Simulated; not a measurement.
MgO₂H₂ (P-3m1, No. 164), treated with PBE0 (PAW).

Numerical settings: plane-wave cutoff 500 eV, 12×12×6 k mesh (along the axes of the cell as run), gaussian smearing 0.02 eV, scalar-relativistic PAW data made under PBE.

Cell (relaxed with r²SCAN):

```
CELL_PARAMETERS angstrom
      3.14442     0.00000     0.00000
     -1.57221     2.72315     0.00000
      0.00000     0.00000     4.67731
ATOMIC_POSITIONS crystal
  Mg 0.00000 0.00000 0.00000
  H  0.66667 0.33333 0.57308
  H  0.33333 0.66667 0.42692
  O  0.66667 0.33333 0.77832
  O  0.33333 0.66667 0.22168
```

Q: Give the computed band gap.

A: 
- band gap = 7.06 eV (on the SCF k mesh)

Note: cell and atoms aren't relaxed at this level (largest force component 0.17 eV/Å).

Static lattice: no zero-point or thermal effects.

It cost roughly 6 core-minutes of CPU time.
